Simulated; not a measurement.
## CsSnI3: energy against strain

CsSnI3 (cubic perovskite, Pm-3m, 49.329 Å³/atom at zero strain, cube axes along x, y and z) under a strain ε along a cube axis (axis z), the other axes held. PBE in a plane-wave DFT program (PAW, default set), 420 eV, 6×6×6 Γ-centred mesh, Fermi-Dirac smearing 0.05 eV; ions are relaxed within the symmetry of each cell.

Here s stands for strain and y for E less E0, with E0 the energy at zero strain. The unstrained cell isn't fully relaxed: it is still slightly compressed, so the lowest energy lies at a small stretch and the curve has a slope at zero.

```csv
strain (%),E less E0 (meV/atom)
-3.00,?
-1.20,1.27
-0.60,0.41
0.00,0.00
0.60,0.00
1.20,0.38
```

Task: Using a parabola, estimate the missing y at s = -3.00 from the other rows, showing the fit.

Result: Least squares gives y = -0.001 - 0.3650·s + 0.5734·s². Residuals (row less fit): 0.007, -0.014, 0.001, 0.014, -0.007; standard error 0.016 (degrees of freedom: 2). Twice the quadratic coefficient over the volume, 2 × 0.5734 meV × 10⁴ × 0.1602 / 49.329 Å³, is the elastic constant C11 = 37 ± 0.8 GPa. At the withheld row, y = -0.001 - 0.3650 × (-3.0) + 0.5734 × (-3.0)² = 6.255 meV/atom. The calculation gives 6.84 meV/atom, 0.585 meV/atom above the prediction (8.6 % of the range of y in the table). The row lies outside the fitted rows, so this is an extrapolation. From the scatter of the fitted rows alone, a prediction at this place has a standard error of 0.101 meV/atom, so the miss is 5.8 times that.

One order more, fitted to all 11 runs of the series, follows each within 0.01, so the miss is the next term of a smooth law. The primitive cell can neither tilt nor turn polar against its symmetry, as such crystals can under strain. CsSnI3 is here the ideal cubic form; the compound distorts at low or room temperature. Rows are the converged runs of the series near zero and its far end; series whose fitted rows scatter by over a few per cent of the range, as at a crossing or softening among them, aren't shown in this form. Most that stay on the fit to the last digits aren't either.
